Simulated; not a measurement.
Subject: the formation energy of PbSi (zinc blende, F-43m) from the elements. Reaction: Si (diamond) + Pb (fcc) → PbSi (zinc blende). Negative: the products are lower in energy. The value is per atom of the solid.

PbSi (zinc blende, F-43m), 2 atoms in the cell; this is a structure built by hand that this text hasn't matched to a measured one, k-point mesh 10×10×10 on the run's own vectors.
```yaml
crystal:
  lattice:
    - [0.00000, 3.10699, 3.10699]
    - [3.10699, 0.00000, 3.10699]
    - [3.10699, 3.10699, 0.00000]
  atoms:
    - { symbol: Si, position: [0.00000, 0.00000, 0.00000] }
    - { symbol: Pb, position: [0.75000, 0.75000, 0.75000] }
```

Si (diamond, Fd-3m), 2 atoms in the cell, k-point mesh 10×10×10 on the run's own vectors. Conventional cell: a = b = c = 5.4214 Å, α = β = γ = 90.00°.

Pb (fcc, Fm-3m), 1 atom in the cell, k-point mesh 20×20×20 on the run's own vectors. Conventional cell: a = 4.9591 Å, b = 4.9591 Å, c = 4.9591 Å, α = 90.00°, β = 90.00°, γ = 90.00°.

All numbers come from an electronic-structure code, plane waves with PAW, the program's default PAW set, cutoff 420 eV, 500 eV for r2SCAN. The structures are at rest with PBE+D3(BJ); other levels are single points on them. Neutral cells; Fermi-Dirac smearing of at most 0.10 eV in the solids, energies taken to zero width. The lattices are those relaxed with PBE+D3(BJ), so at other levels the solids can be strained, which adds to the spread. A dispersion term (D3(BJ), or D4 for r2SCAN) was computed beside these levels and is taken off wherever the name lacks it. No zero-point or thermal terms. Spin-orbit coupling is left out.

Task: Predict the value from PBE+D3(BJ).

Result: 0.51 eV/atom, for Si (diamond) + Pb (fcc) → PbSi (zinc blende).

Task: What do the other levels give, and how wide is the spread?

Result: 
| Level | value (eV/atom) | less PBE+D3(BJ) |
|---|---|---|
| r2SCAN | 0.41 | -0.10 |
| r2SCAN+D4 | 0.43 | -0.08 |

The levels span 0.10 eV/atom, from r2SCAN (0.41) to PBE+D3(BJ) (0.51).
